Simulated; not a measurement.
A set of cells, compared by their work function (top / bottom face where they differ).

Cell A: a sheet of composition Y2 laid out as a (0001) plane of Y (hcp, P6₃/mmc), 2 atoms, hexagonal cell of 3.65 Å (11.6 Å²), symmetry P-3m1 within 0.02 Å, 2.6 Å thick under 16 Å of vacuum, in-plane vectors held at the crystal's; planes from bottom to top: Y × 2; all atoms within 0.5 Å of the crystal's sites, in a cell too small to show a reconstruction; a model cell; spin state with PBE: run without spin, k-point mesh 15×15×1.
```
CELL_PARAMETERS angstrom
      3.65254     0.00000     0.00000
      1.82627     3.16319     0.00000
      0.00000     0.00000    18.83222
ATOMIC_POSITIONS crystal
  Y  0.66667 0.66667 0.42975
  Y  0.00000 0.00000 0.57025
```

Cell B: a slab of Y (hcp, P6₃/mmc) cut along (0001), 4 atoms, hexagonal cell of 3.65 Å (11.6 Å²), symmetry P-3m1 within 0.02 Å, 8.4 Å thick under 16 Å of vacuum, in-plane vectors held at the crystal's; planes from bottom to top: Y × 4; all atoms within 0.5 Å of the crystal's sites, in a cell too small to show a reconstruction; spin state with PBE: run without spin, k-point mesh 15×15×1.
```
Y
1.0
    3.65254     0.00000     0.00000
    1.82627     3.16319     0.00000
    0.00000     0.00000    24.49666
Y
4
Direct
  0.66667   0.66667   0.32775
  0.00000   0.00000   0.44089
  0.66667   0.66667   0.55911
  0.00000   0.00000   0.67225
```

Cell C: a slab of Y (hcp, P6₃/mmc) cut along (0001), 8 atoms, hexagonal cell of 3.65 Å (11.6 Å²), symmetry P-3m1 within 0.02 Å, 19.8 Å thick under 16 Å of vacuum, in-plane vectors held at the crystal's; planes from bottom to top: Y × 8; all atoms within 0.5 Å of the crystal's sites, in a cell too small to show a reconstruction; spin state with PBE: run without spin, k-point mesh 15×15×1.
```yaml
crystal:
  lattice:
    - [3.65254, 0.00000, 0.00000]
    - [1.82627, 3.16319, 0.00000]
    - [0.00000, 0.00000, 35.82555]
  atoms:
    - { symbol: Y, position: [0.66667, 0.66667, 0.22312] }
    - { symbol: Y, position: [0.00000, 0.00000, 0.30053] }
    - { symbol: Y, position: [0.66667, 0.66667, 0.38072] }
    - { symbol: Y, position: [0.00000, 0.00000, 0.46024] }
    - { symbol: Y, position: [0.66667, 0.66667, 0.53976] }
    - { symbol: Y, position: [0.00000, 0.00000, 0.61928] }
    - { symbol: Y, position: [0.66667, 0.66667, 0.69947] }
    - { symbol: Y, position: [0.00000, 0.00000, 0.77688] }
```

Cell D: a slab of Y (hcp, P6₃/mmc) cut along (0001), 16 atoms, hexagonal cell of 3.65 Å (11.6 Å²), symmetry P-3m1 within 0.02 Å, 42.7 Å thick under 16 Å of vacuum, in-plane vectors held at the crystal's; planes from bottom to top: Y × 16; all atoms within 0.5 Å of the crystal's sites, in a cell too small to show a reconstruction; spin state with PBE: run without spin, k-point mesh 15×15×1.
```
CELL_PARAMETERS angstrom
      3.65254     0.00000     0.00000
      1.82627     3.16319     0.00000
      0.00000     0.00000    58.48332
ATOMIC_POSITIONS crystal
  Y  0.66667 0.66667 0.13536
  Y  0.00000 0.00000 0.18278
  Y  0.66667 0.66667 0.23191
  Y  0.00000 0.00000 0.28063
  Y  0.66667 0.66667 0.32935
  Y  0.00000 0.00000 0.37810
  Y  0.66667 0.66667 0.42686
  Y  0.00000 0.00000 0.47562
  Y  0.66667 0.66667 0.52438
  Y  0.00000 0.00000 0.57314
  Y  0.66667 0.66667 0.62190
  Y  0.00000 0.00000 0.67065
  Y  0.66667 0.66667 0.71937
  Y  0.00000 0.00000 0.76809
  Y  0.66667 0.66667 0.81722
  Y  0.00000 0.00000 0.86464
```

Plane-wave PAW calculations with the program, its PAW set soft_1, cutoff 420 eV, 500 eV for r2SCAN. The structures are at rest with PBE, within the held lattices; other levels are single points on them. Neutral cells; Fermi-Dirac smearing of at most 0.10 eV in the solids, energies taken to zero width. The lattices are those relaxed with PBE or held as stated, so at other levels the solids can be strained, which adds to the spread. The structures are the rest points that the relaxations reached, not proven lowest. No correction for cell size. The runs are scalar-relativistic, without spin-orbit coupling. A dispersion term ran beside these levels; it doesn't touch the electrons. Vacuum level less Fermi level; the slabs are metallic.

Problem. Predict the work function (top / bottom face where they differ) (eV) of each cell with r2SCAN.

Solution. 
```
cell  r2SCAN
----  ------
A       3.30
B       3.39
C       3.39
D       3.39
```

With r2SCAN the top face's value is lowest for A and highest for B and C and D.

Problem. How do the other levels compare?

Solution. 
| system | PBE |
|---|---|
| A | 3.28 |
| B | 3.35 |
| C | 3.35 |
| D | 3.35 |

With PBE the top face's value is lowest for A and highest for B and C and D.
